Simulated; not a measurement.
A run: Rh with a change (biaxial strain +0.50 %, plane normal [001], relaxed out of plane); PBE (PAW; 420 eV plane waves; scalar-relativistic without spin-orbit coupling).

Input:

Input:
```yaml
crystal:
  lattice:
    - [2.7231834514, 0, 0]
    - [0, 2.7231834514, 0]
    - [1.3615917257, -1.3615917257, 1.9112114738]
  atoms:
    - { symbol: Rh, position: [0, 0, 0] }
basis: { ecutwfc: 420, ecutrho_ratio: 4, xc_grid: 2, fft_grid_basis: typed }
kpoints: { mp_grid: { grid: [29, 29, 29] } }
hamiltonian:
  xc: pbe
  dispersion: none
  pseudopotentials: { kind: paw }
scf: { occupations: { method: fermi_dirac, width: 0.1 } }
relax: { f_tol: 0.005, max_steps: 50, cell: { stress_tol: 0.01, fix: [a, b, gamma] } }
output: { forces: true, stress: true }
checkpoint: { write: state.ck, write_every: 1000 }
```

Output (explanatory and most iteration lines left out):

```
Relaxation: its limit of steps is 50 (relax.max_steps)
Pseudopotential: Rh, paw, valence charge 17
Crystal: 1 atoms, lattice volume = 14.173 Å³
Basis set: ecut = 420 eV, 283 PW (Γ), exchange–correlation on 40×40×40 points (8 copies of the dense FFT grid, shifted against one another)
Bands: 13, of which v1, the nominal top of the filled ones, is band 9 counted from 1 (8 counted from 0)
Symmetry: 16 space group operations
Space group: I4/mmm (ITA 139), of the structure as read, at distance tolerance 2.4e-5 Å
k-points: 1800 of 24389
Functional: x = pbe(κ = 0.804, μ = 0.2195149727645171), c = pbe(β = 0.06672455060314922)
SCF iter   1: F=—  HF=-6402.910405 eV  |F-HF|=—  |Δ(HF+E_count)|=         —  Δρ=2.79e-3  dr2=3.48e-4  ethr=1.77e-3  ⟨swp⟩=4.9  Hψ=129857  notcnv=0
SCF iter   2: F=—  HF=-6402.910464 eV  |F-HF|=—  |Δ(HF+E_count)|=   5.90e-5  Δρ=1.43e-3  dr2=7.07e-5  ethr=2.05e-6  ⟨swp⟩=2.9  Hψ=54977  notcnv=0
SCF 1 converged in 6 iterations: F = -6402.910475 eV  dr2 = 1.93e-9
relax step   1: F+E_penalty+E_count = -6402.91047536 eV  Δ(F+E_penalty+E_count) = +0.000e0 eV  max|allowed force component| = 0.000e0 eV/Å  Δτ_max = 0.0000 Å  P = -1.859 GPa  Ω = 14.173 Å³  fix = [a, b, gamma]  reactions: a -2.407, b -2.407 GPa  (6 SCF iters, dr2 threshold 1.00e-7 eV, accepted)
[... steps on the carried basis left out ...]
relax step   3: F+E_penalty+E_count = -6402.91055784 eV  Δ(F+E_penalty+E_count) = -1.181e-5 eV  max|allowed force component| = 0.000e0 eV/Å  Δτ_max = 0.0000 Å  P = -1.386 GPa  Ω = 14.146 Å³  energy of the carried Pulay correction = +1.806e-5 eV  fix = [a, b, gamma]  reactions: a -2.077, b -2.077 GPa  (3 SCF iters, dr2 threshold 1.00e-7 eV, accepted)
Crystal: 1 atoms, lattice volume = 14.146 Å³
SCF iter   1: F=—  HF=-6402.910540 eV  |F-HF|=—  |Δ(HF+E_count)|=         —  Δρ=3.19e-5  dr2=2.99e-8  ethr=1.36e-8  ⟨swp⟩=3.1  Hψ=195434  notcnv=0
SCF iter   2: F=—  HF=-6402.910540 eV  |F-HF|=—  |Δ(HF+E_count)|=   3.63e-7  Δρ=1.62e-5  dr2=6.76e-9  ethr=1.76e-10  ⟨swp⟩=1.7  Hψ=30900  notcnv=0
SCF 4 converged in 5 iterations: F = -6402.910540 eV  dr2 = 2.00e-13
SCF converged after 5 iterations
Free energy (F): -6402.910540 eV
Internal energy: -6402.863628 eV  (E = F + TS)
E sigma→0 (E₀):  -6402.887084 eV
Entropy (-TS):   -0.046912 eV (-46.912 meV/atom)
Fermi energy:    21.578477 eV
--- Forces (eV/Å), atoms counted from 1 ---
  atom   1  Rh     0.00000000     0.00000000     0.00000000
--- Stress (GPa, compression-positive) ---
       -2.076097       0.000000       0.000000
        0.000000      -2.076097       0.000000
        0.000000       0.000000      -0.002577
  P = ⅓ Tr σ = -1.3849 GPa (-13.849 kbar)
--- Relaxed structure (3 steps of the walk, 3 accepted, 1 SCFs on fresh bases) ---
  cell:  # Å, volume = 14.1460 Å³
    - [2.7231834514, 0.0, 0.0]
    - [0.0, 2.7231834514, 0.0]
    - [1.3615917257, -1.3615917257, 1.907573547204228]
  atoms:
    - { symbol: Rh, position: [0.0, 0.0, 0.0] }
```

Whether these cells are dynamically stable was not tested. All final runs are without spin polarisation. The cell was made from Rh in the fcc (Cu type) structure (space group Fm-3m, No. 225) by this change: biaxial strain +0.50 %, plane normal [001], relaxed out of plane.
